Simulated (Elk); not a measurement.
Elk run on K₃Cd (Fm-3m, 4 atoms in the cell): self-consistent single point.

Computed with PBEsol, all-electron FP-LAPW, Elk's shipped species files, LAPW+lo basis (Elk).

```yaml
crystal:
  lattice:
    - [0.00000, 4.61034, 4.61034]
    - [4.61034, 0.00000, 4.61034]
    - [4.61034, 4.61034, 0.00000]
  atoms:
    - { symbol: K, position: [0.25000, 0.25000, 0.25000] }
    - { symbol: K, position: [0.75000, 0.75000, 0.75000] }
    - { symbol: K, position: [0.50000, 0.50000, 0.50000] }
    - { symbol: Cd, position: [0.00000, 0.00000, 0.00000] }
```

Reference input (self-consistent single point, DFT, LDA (PW92), all-electron FP-LAPW, Elk's shipped species files, LAPW+lo basis): rgkmax = 8; stype = 0; swidth = 0.00183747 Ha; ngridk = 4 4 4; gmaxvr = 14 1/bohr; nxoapwlo = 1; maxscl = 100. This run's input differs from it in these lines:

```diff
@@ -2,2 +2,5 @@
   0
+
+xctype
+  22
```

Output (repeated stretches shortened):

```
│ Self-consistent loop started │
│ Loop number : 1 │
 total energy                :     -7397.70589641
│ Loop number : 2 │
 total energy                :     -7397.77733869
RMS change in Kohn-Sham potential (target) :   0.2548243478     (  0.1000000000E-05)
Absolute change in total energy (target)   :   0.7144227890E-01 (  0.1000000000E-03)
│ Loop number : 3 │
 total energy                :     -7397.64813757
RMS change in Kohn-Sham potential (target) :   0.2148667180     (  0.1000000000E-05)
Absolute change in total energy (target)   :   0.1113405435     (  0.1000000000E-03)
│ Loop number : 4 │
   [... lines left out ...]
Absolute change in total energy (target)   :   0.1842021120E-03 (  0.1000000000E-03)
│ Loop number : 13 │
 total energy                :     -7397.51388853
RMS change in Kohn-Sham potential (target) :   0.2142995297E-06 (  0.1000000000E-05)
Absolute change in total energy (target)   :   0.1137189793E-03 (  0.1000000000E-03)
│ Loop number : 14 │
 total energy                :     -7397.51389181
RMS change in Kohn-Sham potential (target) :   0.7398444408E-07 (  0.1000000000E-05)
Absolute change in total energy (target)   :   0.2514609878E-04 (  0.1000000000E-03)
Convergence targets achieved

│ Loop number : 15 │

Energies :
 Fermi                       :     0.698764082680E-01
 total energy                :     -7397.51388902

Density of states at Fermi energy :    335.9538797
 (states/Hartree/unit cell)

Estimated indirect band gap :   0.1766649259E-01
 from k-point      5 to k-point      7
Estimated direct band gap   :   0.2459025262E-01
 at k-point      5

Charges :
 core                        :    60.00000000
 valence                     :    45.00000000
 interstitial                :    5.727324499
 muffin-tins (core leakage)
  species :    1 (K)
   atom    1                 :    17.57963330     (  0.1152783167E-06)
   atom    2                 :    17.57963330     (  0.1152783167E-06)
   atom    3                 :    17.57818760     (  0.1153042852E-06)
  species :    2 (Cd)
   atom    1                 :    46.53522130     (  0.2455460333E-03)
 total in muffin-tins        :    99.27267550
 total calculated charge     :    105.0155133
 total charge                :    105.0000000
 error                       :   0.1551330469E-01

│ Self-consistent loop stopped │
```

The run converged in 15 iterations. The count includes the last loop, which Elk runs after its targets are met. 

The starting cell comes from a database of computed structures (which also holds hypothetical and non-ambient phases and stackings), without a prior relaxation at this level. Values depend on the basis (sphere radii, cutoffs, local orbitals), which need not be converged. The log's line on a gap gives a spacing of levels on this mesh, which the program prints for metals too. The density of states at the Fermi energy rests on the few levels of this coarse 4 × 4 × 4 mesh that fall within the narrow smearing, so it can be far from its converged value.

Cost on one core of a shared machine: roughly 90 s.
